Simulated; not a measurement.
**TaS2 with two functionals, pressure 30 GPa**

Base system: TaS$_{2}$ in the CdI2 type structure (space group P-3m1, No. 164; a = 3.329 Å, c = 5.785 Å; layered, stacked along the Cartesian z axis).

(Cell as relaxed with PBE-D3(BJ).)

Levels (PAW): PBE-D3(BJ) (420 eV, without spin-orbit coupling); r2SCAN+rVV10 (500 eV, no spin-orbit coupling).

Each level relaxes its own structure.

| base | PBE-D3(BJ) | r2SCAN+rVV10 |
|---|---|---|
| volume per atom | 18.51 Å³ | 19.48 Å³ |
| lattice parameter a | 3.329 Å | 3.366 Å |
| band gap | zero | zero |

The change: cell and atoms relaxed at a pressure of 30 GPa.

```tsv
quantity	PBE-D3(BJ)	r2SCAN+rVV10
c/a ratio	1.656	1.647
shortest interatomic distance	2.387 Å	2.387 Å
```

PBE-D3(BJ)'s c/a ratio lies 0.009 above r2SCAN+rVV10's; the two agree on the shortest interatomic distance. Neither level is exact; r2SCAN+rVV10 is the comparison here, not a measurement.

Load acts through the strain it causes; cell and atoms are relaxed under it. Stability against distortions was not tested. Competing high-pressure phases were not computed. All final runs are without spin polarisation. An odd electron count without spin: TaS2.
